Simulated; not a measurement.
Take PtS₂ in the CdI2 type structure (space group P-3m1, No. 164; layered; relaxed with 0.1 eV smearing) as the base.

```yaml
crystal:
  lattice:
    - [3.55953, 0.00000, 0.00000]
    - [-1.77976, 3.08264, 0.00000]
    - [0.00000, 0.00000, 4.38247]
  atoms:
    - { symbol: Pt, position: [0.00000, 0.00000, 0.00000] }
    - { symbol: S, position: [0.33333, 0.66667, 0.27136] }
    - { symbol: S, position: [0.66667, 0.33333, 0.72864] }
```

Cartesian axes are those of the cell as printed.

Computed with PBEsol-D3(BJ), PAW, 420 eV (no spin-orbit coupling).

Strains are applied to the cell and any free atomic positions relax.

One change was made to it. Results:

The largest internal atomic displacement amounts to 0.028 Å; the energy increases by 3.3 meV/atom.

Task: Which of these changes matches the shifts?
(A) uniaxial strain ε_zz = −2.00 %
(B) uniaxial strain ε_zz = +2.00 %
(C) uniaxial strain ε_zz = +3.00 %

Result: C, uniaxial strain ε_zz = +3.00 %. For comparison, the energy relative to the base in the other runs: uniaxial strain ε_zz = −2.00 % gives +1.9 meV/atom; uniaxial strain ε_zz = +2.00 % gives +1.5 meV/atom.

No phonon test of stability was made. The final runs are not spin-polarised.
